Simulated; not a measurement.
Base system: TiC in the rock salt structure (space group Fm-3m, No. 225; a = 4.333 Å; relaxed with 0.1 eV smearing). Axes: x, y, z lie along the cube axes.

Calculations: PBE, spin-orbit coupling left out, earlier PAW set.

Before the change:

The pressure comes out as 0.0 GPa. The shortest interatomic distance is 2.166 Å.

Modification: biaxial strain −1.78 %, plane normal [111], relaxed out of plane (Cartesian); in-plane vectors clamped, the third vector and the atoms free.

Problem. Predict the new pressure, ratio −ε⊥/ε∥ and shortest interatomic distance.

Solution. The pressure (mean of the normal stresses, compression positive) goes from zero to 6.8 GPa; the ratio −ε⊥/ε∥ amounts to 0.58; the shortest interatomic distance drops by 0.018 Å (2.166 Å → 2.148 Å).

Stability against distortions was not tested. All final runs are without spin polarisation.
